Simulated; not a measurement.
Al on the Si site + 1 H in silicon, neutral and run without spin polarization. The H sits in a Si–Si bond of one of Al's neighbours, 3.57 Å from Al. This is a local minimum to compare with H in the Al–Si bond, the usual stable site. All values below come from PBE, PAW (plane waves to 420 eV).

Input:

Input:
```yaml
crystal:
  lattice:
    - [10.94, 0.0, 0.0]
    - [0.0, 10.94, 0.0]
    - [0.0, 0.0, 10.94]
  atoms:
    - { symbol: Al, position: [-0.0020370712, -0.0018911147, -0.0087321124] }
    - { symbol: Si, position: [-0.0049955118, 0.2510381476, 0.2579490477] }
    - { symbol: Si, position: [0.1097313639, 0.109983445, 0.1445340788] }
    - { symbol: Si, position: [0.1249266589, 0.3746616646, 0.3769726444] }
    - { symbol: Si, position: [0.2506931311, -0.0048350745, 0.2580505419] }
    - { symbol: Si, position: [0.2657975925, 0.2660192912, -0.0133779648] }
    - { symbol: Si, position: [0.3744030884, 0.1251205377, 0.3769770143] }
    - { symbol: Si, position: [0.3821976789, 0.3824558198, 0.1257745335] }
    - { symbol: Si, position: [-0.0015006409, -0.0012430763, 0.5030212206] }
    - { symbol: Si, position: [-0.0033169498, 0.2501061654, 0.7486131478] }
    - { symbol: Si, position: [0.1239757142, 0.1242141167, 0.6267939217] }
    - { symbol: Si, position: [0.11944369, 0.3767042864, 0.8743334182] }
    - { symbol: Si, position: [0.2499185424, -0.0030355476, 0.7485926577] }
    - { symbol: Si, position: [0.2489009682, 0.2491301279, 0.5019590719] }
    - { symbol: Si, position: [0.3765498914, 0.1197828223, 0.874230753] }
    - { symbol: Si, position: [0.3738993157, 0.3741316788, 0.6266982812] }
    - { symbol: Si, position: [-0.0017557636, 0.5004443918, 0.0037270467] }
    - { symbol: Si, position: [-0.0021377514, 0.7486413363, 0.2526062309] }
    - { symbol: Si, position: [0.1243329653, 0.6257138982, 0.126751251] }
    - { symbol: Si, position: [0.1228172815, 0.8711070023, 0.3798940764] }
    - { symbol: Si, position: [0.2490595212, 0.4998038143, 0.2505182546] }
    - { symbol: Si, position: [0.2506110526, 0.7480545003, 0.0003575743] }
    - { symbol: Si, position: [0.3742120905, 0.6239266514, 0.3765484512] }
    - { symbol: Si, position: [0.3733826959, 0.8735626635, 0.1269259678] }
    - { symbol: Si, position: [-0.0001090828, 0.4997759619, 0.5000303444] }
    - { symbol: Si, position: [0.0005718957, 0.7475679147, 0.7504218804] }
    - { symbol: Si, position: [0.1237262011, 0.6227518132, 0.6259446859] }
    - { symbol: Si, position: [0.129475526, 0.8691736139, 0.8714713608] }
    - { symbol: Si, position: [0.2497139463, 0.4996935277, 0.7516409592] }
    - { symbol: Si, position: [0.249964707, 0.7478808739, 0.5031884776] }
    - { symbol: Si, position: [0.375569199, 0.6248955356, 0.8761674886] }
    - { symbol: Si, position: [0.376345964, 0.8750802232, 0.6245838665] }
    - { symbol: Si, position: [0.5001711168, -0.0014691547, 0.0036981875] }
    - { symbol: Si, position: [0.4995229698, 0.2492909313, 0.2505154387] }
    - { symbol: Si, position: [0.6254550629, 0.1245929817, 0.1267425543] }
    - { symbol: Si, position: [0.6236513668, 0.3744182476, 0.3765696311] }
    - { symbol: Si, position: [0.7484178875, -0.0018500028, 0.2525806338] }
    - { symbol: Si, position: [0.7478355903, 0.250831688, 0.000354319] }
    - { symbol: Si, position: [0.8709465381, 0.1231021486, 0.379801029] }
    - { symbol: Si, position: [0.8732666851, 0.3736659006, 0.1269289228] }
    - { symbol: Si, position: [0.4995673008, 0.0001068846, 0.5000074577] }
    - { symbol: Si, position: [0.4995598348, 0.2499688252, 0.7515458485] }
    - { symbol: Si, position: [0.6225777465, 0.123942728, 0.6258872761] }
    - { symbol: Si, position: [0.6247127239, 0.375801563, 0.8761367168] }
    - { symbol: Si, position: [0.7473048105, 0.0007937571, 0.7504552046] }
    - { symbol: Si, position: [0.7476917297, 0.2501896301, 0.5031421868] }
    - { symbol: Si, position: [0.868960297, 0.1296239391, 0.8715288593] }
    - { symbol: Si, position: [0.8748423122, 0.3765702367, 0.6245929804] }
    - { symbol: Si, position: [0.5044474761, 0.5046483014, -0.0008210446] }
    - { symbol: Si, position: [0.499285827, 0.7494085522, 0.2519184077] }
    - { symbol: Si, position: [0.6265534658, 0.6267914267, 0.1268869662] }
    - { symbol: Si, position: [0.6238046984, 0.8745642547, 0.376998558] }
    - { symbol: Si, position: [0.7491190422, 0.4995157291, 0.2519568087] }
    - { symbol: Si, position: [0.7512245774, 0.7514636992, 0.0037035308] }
    - { symbol: Si, position: [0.8743135022, 0.6240056116, 0.3770324015] }
    - { symbol: Si, position: [0.8747653629, 0.8750142189, 0.1298982529] }
    - { symbol: Si, position: [0.4991909056, 0.4994429745, 0.5019774099] }
    - { symbol: Si, position: [0.5000172867, 0.7504914714, 0.7513166454] }
    - { symbol: Si, position: [0.624576329, 0.6248278509, 0.6266348672] }
    - { symbol: Si, position: [0.6251727939, 0.8746100855, 0.8773277465] }
    - { symbol: Si, position: [0.7502698695, 0.5002846341, 0.7512997689] }
    - { symbol: Si, position: [0.7495110963, 0.7497543884, 0.5017452614] }
    - { symbol: Si, position: [0.8743898572, 0.6254479241, 0.8773052543] }
    - { symbol: Si, position: [0.8738262194, 0.8740894128, 0.6281773936] }
    - { symbol: H, position: [0.2123311562, 0.2117459463, 0.112588818] }
  host:
    repeats: [2, 2, 2]
    atoms:
      - { symbol: Si, position: [0.0, 0.0, 0.0] }
      - { symbol: Si, position: [0.0, 0.5, 0.5] }
      - { symbol: Si, position: [0.25, 0.25, 0.25] }
      - { symbol: Si, position: [0.25, 0.75, 0.75] }
      - { symbol: Si, position: [0.5, 0.0, 0.5] }
      - { symbol: Si, position: [0.5, 0.5, 0.0] }
      - { symbol: Si, position: [0.75, 0.25, 0.75] }
      - { symbol: Si, position: [0.75, 0.75, 0.25] }
basis:
  ecutwfc: 420
  ecutrho_ratio: 4
  xc_grid: 2
kpoints:
  mp_grid: { grid: [2, 2, 2], shift: [0.5, 0.5, 0.5] }
hamiltonian:
  xc: pbe
  dispersion: none
  pseudopotentials: { kind: paw }
scf:
  n_extra_bands: 10
  occupations: { method: fermi_dirac, width: 0.01 }
checkpoint:
  read: qp0m0.run
  write: qp0m0.mesh.run
  write_every: 1000
  write_wavefunctions: false
output:
  forces: true
  eigenvalues: true
  eigenstates:
    kpoints:
      - [0.0, 0.0, 0.0]
    e_range: [-1.6, 1.6]
    localisation: true
```

Program output, shortened and rounded:

```
WARN dft: RAYON_NUM_THREADS=4 ignored (pool sized by the plan → 4); use --threads N
Pseudopotentials: kind: paw
Pseudopotential: Al, paw, valence charge 3
Pseudopotential: Si, paw, valence charge 4
Pseudopotential: H, paw, valence charge 1
Functional definition: PBE
Crystal: 65 atoms, lattice volume = 1309.339 Å³
Basis set: ecut = 420 eV, 25677 PW (Γ), exchange–correlation on 150×150×150 points (8 copies of the dense FFT grid, shifted against one another)
Bands: 138, of which v1, the nominal top of the filled ones, is band 128 counted from 1 (127 counted from 0)
Symmetry: 1 space group operations
Space group: P1 (ITA 1), of the structure as read, at distance tolerance 1.1e-4 Å
k-points: 4 of 8 (time reversal used)
Initial density: read from a saved state, or passed on in memory by an earlier SCF of this step, an earlier step, the calling program or the single point that …
Stability of the state it starts from, as read at its close in the unpolarized treatment …
Initial wavefunctions: pseudopotential atomic-orbital guess
Eigensolver: davidson
Functional: x = pbe(κ = 0.804, μ = 0.219515), c = pbe(β = 0.066725)
iter 1 solved again at ethr=9.36e-8 eV; its pass at ethr=3.10e-3 eV (dr2=2.40e-4 eV) is discarded
SCF iter   1: F=—  HF=-40607.578158 eV  |F-HF|=—  |Δ(HF+E_count)|=         —  Δρ=1.19e-6  dr2=3.17e-8  ethr=9.36e-8  ⟨swp⟩=4.0  Hψ=4770  notcnv=0
all-band conjugate gradients solve this SCF's bands
preconditioner: auto → Resta (q_TF=auto, 2.079 Å⁻¹)
SCF iter   2: F=—  HF=-40607.577436 eV  |F-HF|=—  |Δ(HF+E_count)|=   7.21e-4  Δρ=7.89e-7  dr2=1.30e-8  ethr=1.24e-11  ⟨swp⟩=10.5  Hψ=3272  notcnv=0
SCF iter   3: F=-40607.577436 eV  HF=-40607.577436 eV  |F-HF|=3.13e-10  |Δ(HF+E_count)|=   1.10e-8  Δρ=2.67e-7  dr2=2.76e-9  ethr=5.06e-12  ⟨swp⟩=1.0  Hψ=1632  notcnv=0
SCF 1 converged in 3 iterations: F = -40607.577436 eV  dr2 = 2.76e-9
NSCF: frozen V_eff on 1 k-points
SCF converged after 3 iterations
Stability not checked: this state was not tested for a lower state beside it, because too few of the mixer's solves of this state at the end of the SCF gave a …
Free energy (F): -40607.577436 eV
Harris-Foulkes:  -40607.577436 eV  (|F-HF|=3.13e-10)
Internal energy: -40607.577436 eV  (E = F + TS)
E sigma→0 (E₀):  -40607.577436 eV
Fermi energy:    6.295480 eV
--- Per-component energies (eV) ---
  E_band       = 255.458907
  E_kinetic    = 2567.843515
  E_local      = -1806.796590  (includes V_loc(G=0)·N_el)
  E_nonlocal   = 1646.029067
  E_hartree    = 493.309442
  E_xc         = -3520.115538
  E_vxc        = -2978.094904  (∫ρ·V_xc dr)
  E_paw        = -32773.006254  (= ΣΔE_a)
  E_vpaw       = -160.139897  (= ΣTr[D̂ρ^β])
  E_aug_tail   = -0.000867  (compensation charges beyond the density's cutoff)
  E_ewald      = -7214.840211
  E_smearing   = -0.000000  (= −TS)
  E_closure    = 0.000000  (closes the sum)
  Σ components = -40607.577436   (vs F -40607.577436, Δ=0.00e0)
  [band-id]    e_kinetic+e_local+e_nonlocal+2·e_hartree+e_vxc+e_vpaw+e_augmentation_tail = 255.459208   (vs E_band 255.458907, Δ=3.00e-4)
--- Forces (eV/Å), atoms counted from 1 ---
  atom   1  Al    -0.00882690    -0.00761932     0.01409154
  atom   2  Si    -0.00041463    -0.00278789     0.00099514
  atom   3  Si    -0.01339091    -0.01637687     0.00873507
  atom   4  Si    -0.00263755     0.00087159     0.00049132
  atom   5  Si    -0.00092726     0.00163177    -0.00239394
  atom   6  Si     0.00180052     0.00045799    -0.01278642
  atom   7  Si     0.00035783    -0.00245429    -0.00012456
  atom   8  Si    -0.00174049    -0.00207735    -0.00257498
  atom   9  Si    -0.00173818    -0.00162353    -0.00089723
  atom  10  Si     0.00051275    -0.00260186     0.00202975
  atom  11  Si    -0.00113728    -0.00044573     0.00091882
  atom  12  Si     0.00438109     0.00293828    -0.00133204
  atom  13  Si    -0.00222506     0.00006288     0.00181850
  atom  14  Si     0.00045686     0.00012469     0.00161407
  atom  15  Si     0.00132768     0.00277074     0.00040840
  atom  16  Si     0.00089509     0.00163074     0.00233621
  atom  17  Si    -0.00282925     0.00245634    -0.00145136
  atom  18  Si    -0.00035918     0.00209293    -0.00158057
  atom  19  Si    -0.00042078     0.00108877    -0.00133336
  atom  20  Si    -0.00092108     0.00057038    -0.00068884
  atom  21  Si     0.00108171     0.00335792     0.00051057
  atom  22  Si    -0.00039157     0.00088831    -0.00061049
  atom  23  Si     0.00119502     0.00231987     0.00046848
  atom  24  Si     0.00074397    -0.00298933    -0.00031641
  atom  25  Si    -0.00126058     0.00204725     0.00214205
  atom  26  Si     0.00192800    -0.00057594    -0.00304336
  atom  27  Si    -0.00192945    -0.00129886     0.00046899
  atom  28  Si    -0.00118887     0.00390761     0.00006548
  atom  29  Si    -0.00059649     0.00088615     0.00077091
  atom  30  Si    -0.00203716    -0.00132357     0.00059831
  atom  31  Si     0.00113499    -0.00156347     0.00156758
  atom  32  Si     0.00183078    -0.00036359    -0.00015199
  atom  33  Si     0.00261240    -0.00322376    -0.00056839
  atom  34  Si     0.00326663     0.00056151     0.00087266
  atom  35  Si     0.00065774    -0.00053961    -0.00186358
  atom  36  Si     0.00233440     0.00183024     0.00015634
  atom  37  Si     0.00193859    -0.00133916    -0.00148315
  atom  38  Si     0.00072228    -0.00059121    -0.00108861
  atom  39  Si     0.00145102     0.00001561    -0.00014507
  atom  40  Si    -0.00221417     0.00090005    -0.00085594
  atom  41  Si     0.00140804    -0.00107918     0.00261615
  atom  42  Si     0.00019841     0.00022692     0.00095739
  atom  43  Si    -0.00130968    -0.00235332     0.00071870
  atom  44  Si    -0.00219825     0.00114353     0.00244520
  atom  45  Si    -0.00008763     0.00133946    -0.00332626
  atom  46  Si    -0.00083136    -0.00193385     0.00031027
  atom  47  Si     0.00345000     0.00011867    -0.00096569
  atom  48  Si    -0.00030636     0.00159444    -0.00038495
  atom  49  Si     0.00184335     0.00222282     0.00199690
  atom  50  Si     0.00174537    -0.00036986    -0.00102845
  atom  51  Si    -0.00021752    -0.00007282    -0.00513128
  atom  52  Si    -0.00075415     0.00288129     0.00194441
  atom  53  Si    -0.00010341     0.00234750    -0.00078551
  atom  54  Si    -0.00082535    -0.00095435     0.00610698
  atom  55  Si     0.00281086    -0.00072468     0.00183354
  atom  56  Si     0.00255433     0.00178135    -0.00793491
  atom  57  Si     0.00220174     0.00215603     0.00087022
  atom  58  Si     0.00040886     0.00088489     0.00041005
  atom  59  Si     0.00127126     0.00130988     0.00181764
  atom  60  Si     0.00012775    -0.00283431    -0.00101791
  atom  61  Si     0.00142352     0.00037093     0.00055356
  atom  62  Si    -0.00172179    -0.00204333    -0.00034320
  atom  63  Si    -0.00350096     0.00042299    -0.00084022
  atom  64  Si    -0.00186312    -0.00242210     0.00070302
  atom  65  H      0.01083074     0.01236785    -0.00729553
  max |Σ_I F_I| component: 2.95e-6 eV/Å
--- Band table (eV) ---
  k-point 0: bands = [bands 117 to 138 of 138] ["4.7281", "4.7418", "4.7644", "4.8026", "4.8525", "5.0042", "5.0175", "5.2127", "5.3472", "5.3508", "5.7727", "5.8135", "6.7748", "6.9036", "6.9579", "7.2358", "7.3705", "7.4123", "7.5151", "7.7304", "7.8378", "7.8866"]
  k-point 1: bands = [bands 117 to 138 of 138] ["4.7196", "4.7281", "4.7695", "4.8115", "4.9755", "5.0061", "5.0066", "5.2075", "5.3112", "5.3650", "5.7551", "5.8062", "6.8310", "6.9329", "6.9579", "7.2372", "7.3718", "7.3793", "7.5498", "7.6337", "7.8267", "7.8379"]
  k-point 2: bands = [bands 117 to 138 of 138] ["4.7138", "4.7306", "4.7759", "4.7874", "4.9651", "4.9976", "5.0411", "5.1949", "5.3052", "5.3823", "5.7373", "5.7847", "6.7963", "6.9007", "6.9574", "7.2197", "7.3783", "7.3853", "7.5546", "7.7157", "7.8224", "7.8543"]
  k-point 3: bands = [bands 117 to 138 of 138] ["4.7138", "4.7306", "4.7760", "4.7874", "4.9652", "4.9975", "5.0411", "5.1950", "5.3049", "5.3823", "5.7372", "5.7847", "6.7963", "6.9008", "6.9570", "7.2197", "7.3779", "7.3849", "7.5547", "7.7156", "7.8222", "7.8540"]
```
